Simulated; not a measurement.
The parent structure is a 16-atom supercell of LiI in the rock salt structure (space group Fm-3m, No. 225; a = 6.019 Å) at its relaxed geometry.

All numbers come from PBE (PAW; 420 eV plane waves; no SOC).

One neutral defect a cell, atoms relaxed at fixed cell.

One change was made to it. Results:

```tsv
quantity	base	after
largest displacement of a host atom from its site in the perfect cell	–	1.08 Å
pressure	0.0 GPa	0.2 GPa
```

Question: Which of these changes matches the shifts?
(A) Li on a I site (antisite)
(B) B on a Li site, symmetric start
(C) Li interstitial (started 2.35 Å from the nearest host atom), symmetric start

Answer: A, Li on a I site (antisite). For comparison, the largest displacement of a host atom from its site in the perfect cell in the other runs: Li interstitial (started 2.35 Å from the nearest host atom), symmetric start gives 0.35 Å; B on a Li site, symmetric start gives 0.04 Å.

The magnetic state is the one reached from the starting moments; the real material's order can differ, and small cells can't hold many antiferromagnetic ones. The cell is small, so the values are those of an ordered compound at a high defect concentration; dilute-limit values will differ. The mesh was chosen for an insulator and is coarse for the gapless case. Defects with a symmetric start kept the site's symmetry and may sit on a saddle; the others started slightly shaken. Starting moments died away, wholly or in part, for Li on a I site (antisite), Li interstitial (started 2.35 Å from the nearest host atom) and B on a Li site; another magnetic solution may exist.
